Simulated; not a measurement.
A geometry from early in the relaxation of a constructed model of the (111) surface of fcc Cu, (√3x√3)R30° surface alloy, Sn on one Cu site of the top plane (bottom of the slab: a bare face, its two planes held).

```yaml
crystal:
  lattice:
    - [3.85020, 2.22291, 0.00000]
    - [-3.85020, 2.22291, 0.00000]
    - [0.00000, 0.00000, 26.50000]
  atoms:
    - { symbol: Cu, position: [0.00000, 0.66667, 0.30202] }
    - { symbol: Cu, position: [0.33333, 0.33333, 0.30202] }
    - { symbol: Cu, position: [0.66667, 0.00000, 0.30202] }
    - { symbol: Cu, position: [0.00000, 0.33333, 0.38111] }
    - { symbol: Cu, position: [0.33333, 0.00000, 0.38111] }
    - { symbol: Cu, position: [0.66667, 0.66667, 0.38111] }
    - { symbol: Cu, position: [0.00000, 0.00000, 0.46005] }
    - { symbol: Cu, position: [0.33333, 0.66667, 0.45998] }
    - { symbol: Cu, position: [0.66667, 0.33333, 0.45998] }
    - { symbol: Cu, position: [0.00000, 0.66636, 0.53908] }
    - { symbol: Cu, position: [0.33364, 0.33364, 0.53908] }
    - { symbol: Cu, position: [0.66636, 0.00000, 0.53908] }
    - { symbol: Cu, position: [0.00000, 0.33406, 0.61815] }
    - { symbol: Cu, position: [0.33406, 0.00000, 0.61815] }
    - { symbol: Cu, position: [0.66594, 0.66594, 0.61815] }
    - { symbol: Sn, position: [0.00000, 0.00000, 0.70493] }
    - { symbol: Cu, position: [0.33333, 0.66667, 0.69950] }
    - { symbol: Cu, position: [0.66667, 0.33333, 0.69950] }
```

Set-up: 18 atoms, 10.5 Å thick at the start with caps and adatoms (thin: gaps and levels are the slab's own); mesh 10x10x1; 0.1 eV smearing; dipole correction on; one frame; start symmetry kept, larger cells not searched; no spin, no spin-orbit, no U.

Q: Which of the free atoms feel forces over three tenths of the largest in PBE, and what are they? Held atoms (counted from 1): 1, 2, 3, 4, 5, 6.

A: 

```tsv
atom	Fx (eV/Å)	Fy	Fz
Sn16	0.00	0.00	0.94
Cu13	-0.07	0.04	-0.31
Cu14	0.07	0.04	-0.31
Cu15	0.00	-0.08	-0.31
```
